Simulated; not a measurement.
Levels about the gap of amorphous Ge20S40Cu4 (64 atoms in a cell of 1495 Å³, 3.32 g/cm³; zone centre alone, so wide bands show as single levels with stretches between that a denser mesh fills), at the geometry that PBE-D3(BJ) relaxed, where it gives 0.0 GPa on a denser mesh. The participation number counts the atoms over which a state spreads; weights are charges in smoothed Voronoi cells. The levels come from a single point, so bond lengths are those of that geometry. Method of the levels: PBE-D3(BJ), scalar-relativistic without spin-orbit coupling. Sampling: the zone centre alone; Fermi-Dirac width 0.05 eV; no spin polarisation.

The cell was made by melting and quenching with the CHGNet potential and then relaxed with DFT. The hot cell started wider than the set density and was brought back towards it in steps. It is the lowest in DFT energy of 3 quenches. It is a model cell: composition and starting density were chosen by hand, and all elements were melted together. The geometry includes D3(BJ) dispersion. Its density started from a set value of 2.91 and ended at 3.32 g/cm³. Cooling (nominally 64 K/ps over its main leg) ran many orders faster than in experiment, which tends to leave more defects and strain. A cell of this size samples the disorder only roughly. Volume and shape were free in the relaxation.

| E - E(highest filled), eV | filling | participation number | largest on | weight S | weight Cu | weight Ge |
|---|---|---|---|---|---|---|
| -0.50 | filled | 10.0 | S, 2 neighbours | 0.64 | 0.29 | 0.07 |
| -0.49 | filled | 19.9 | Cu, 4 neighbours | 0.61 | 0.25 | 0.14 |
| -0.42 | filled | 14.8 | Cu, 4 neighbours | 0.52 | 0.32 | 0.16 |
| -0.36 | filled | 8.4 | Cu, 4 neighbours | 0.46 | 0.46 | 0.08 |
| -0.25 | filled | 18.8 | Cu, 5 neighbours | 0.57 | 0.23 | 0.20 |
| -0.09 | filled | 11.7 | Cu, 4 neighbours | 0.52 | 0.30 | 0.18 |
| 0.00 | filled | 8.0 | Cu, 5 neighbours | 0.48 | 0.45 | 0.06 |
| 0.88 | empty | 18.5 | Ge, 4 neighbours | 0.61 | 0.04 | 0.35 |
| 0.98 | empty | 21.9 | S, 2 neighbours | 0.62 | 0.07 | 0.31 |
| 1.07 | empty | 17.1 | S, 3 neighbours | 0.67 | 0.03 | 0.30 |
| 1.14 | empty | 21.9 | S, 2 neighbours | 0.67 | 0.02 | 0.31 |
| 1.27 | empty | 18.8 | S, 3 neighbours | 0.70 | 0.02 | 0.28 |
| 1.36 | empty | 31.4 | S, 2 neighbours | 0.68 | 0.03 | 0.29 |
| 1.46 | empty | 28.0 | Ge, 4 neighbours | 0.64 | 0.03 | 0.33 |

Most localised among these is the filled level at +0.00 eV, on a Cu atom, which has 5 neighbours (S 2.28 Å, S 2.33 Å, S 2.39 Å, S 2.39 Å, Cu 2.94 Å).
